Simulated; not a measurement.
**Ni-slab (√7×√7) on WS2 (2×2), twisted by 139.1° (WS2 trigonal-prismatic (1H); the planes next to the gap being S below and Ni above; layers strained to one cell; started ferromagnetic); the local minimum reached from a spacing of 2.9 Å, and another start can end elsewhere**

Level of theory: PBE+D3(BJ) (plane waves to 420 eV, PAW). No spin–orbit coupling; with elements this heavy it can move edges by tenths of an eV. Its k-point mesh 6×6×1, Fermi–Dirac width 0.05 eV. A dipole correction is on.

gap between facing atomic planes: 2.01 Å
step of the vacuum level across the stack (top less bottom): +0.56 eV
in-plane strain of Ni-slab against the same thin slab relaxed alone: -1.9 %
interaction energy of the frozen layers: -103.1 meV/Å²
interaction energy without the D3 term at this geometry: -22.5 meV/Å²
work functions of the lower and upper faces: 4.63 and 5.19 eV
estimate of the barrier from a rigid shift of the sheet's edges: withheld, since binding this strong or this close can mix the sheet's bands with the metal's
work function of the free Ni-slab face: 5.20 eV
electron barrier by the Schottky–Mott rule, from the layers frozen as in the stack: 1.42 eV

```yaml
crystal:
  lattice:
    - [6.31872, 0.00000, 0.00000]
    - [-3.15936, 5.47217, 0.00000]
    - [0.00000, 0.00000, 30.06800]
  atoms:
    - { symbol: S, position: [0.33075, 0.16365, 0.31510] }
    - { symbol: S, position: [0.33333, 0.66667, 0.31535] }
    - { symbol: S, position: [0.83635, 0.16711, 0.31510] }
    - { symbol: S, position: [0.83289, 0.66925, 0.31510] }
    - { symbol: W, position: [0.16948, 0.33545, 0.36777] }
    - { symbol: W, position: [0.16597, 0.83052, 0.36777] }
    - { symbol: W, position: [0.66667, 0.33333, 0.36657] }
    - { symbol: W, position: [0.66455, 0.83403, 0.36777] }
    - { symbol: S, position: [0.33684, 0.16383, 0.42003] }
    - { symbol: S, position: [0.33333, 0.66667, 0.42291] }
    - { symbol: S, position: [0.83617, 0.17301, 0.42003] }
    - { symbol: S, position: [0.82699, 0.66316, 0.42003] }
    - { symbol: Ni, position: [0.14470, 0.71214, 0.49214], spin: 0.7 }
    - { symbol: Ni, position: [0.00000, 0.00000, 0.49420], spin: 0.7 }
    - { symbol: Ni, position: [0.28786, 0.43256, 0.49214], spin: 0.7 }
    - { symbol: Ni, position: [0.56744, 0.85530, 0.49214], spin: 0.7 }
    - { symbol: Ni, position: [0.42381, 0.14526, 0.48980], spin: 0.7 }
    - { symbol: Ni, position: [0.72145, 0.57619, 0.48980], spin: 0.7 }
    - { symbol: Ni, position: [0.85474, 0.27855, 0.48980], spin: 0.7 }
    - { symbol: Ni, position: [0.90479, 0.52203, 0.55871], spin: 0.7 }
    - { symbol: Ni, position: [0.76112, 0.80911, 0.55997], spin: 0.7 }
    - { symbol: Ni, position: [0.04799, 0.23888, 0.55997], spin: 0.7 }
    - { symbol: Ni, position: [0.33333, 0.66667, 0.56059], spin: 0.7 }
    - { symbol: Ni, position: [0.19089, 0.95201, 0.55997], spin: 0.7 }
    - { symbol: Ni, position: [0.47797, 0.38275, 0.55871], spin: 0.7 }
    - { symbol: Ni, position: [0.61725, 0.09521, 0.55871], spin: 0.7 }
    - { symbol: Ni, position: [0.95238, 0.76190, 0.62747], spin: 0.7 }
    - { symbol: Ni, position: [0.80952, 0.04762, 0.62747], spin: 0.7 }
    - { symbol: Ni, position: [0.09524, 0.47619, 0.62775], spin: 0.7 }
    - { symbol: Ni, position: [0.38095, 0.90476, 0.62775], spin: 0.7 }
    - { symbol: Ni, position: [0.23810, 0.19048, 0.62747], spin: 0.7 }
    - { symbol: Ni, position: [0.52381, 0.61905, 0.62775], spin: 0.7 }
    - { symbol: Ni, position: [0.66667, 0.33333, 0.62682], spin: 0.7 }
    - { symbol: Ni, position: [0.14286, 0.71429, 0.69560], spin: 0.7 }
    - { symbol: Ni, position: [0.00000, 0.00000, 0.69537], spin: 0.7 }
    - { symbol: Ni, position: [0.28571, 0.42857, 0.69560], spin: 0.7 }
    - { symbol: Ni, position: [0.57143, 0.85714, 0.69560], spin: 0.7 }
    - { symbol: Ni, position: [0.42857, 0.14286, 0.69524], spin: 0.7 }
    - { symbol: Ni, position: [0.71429, 0.57143, 0.69524], spin: 0.7 }
    - { symbol: Ni, position: [0.85714, 0.28571, 0.69524], spin: 0.7 }
```
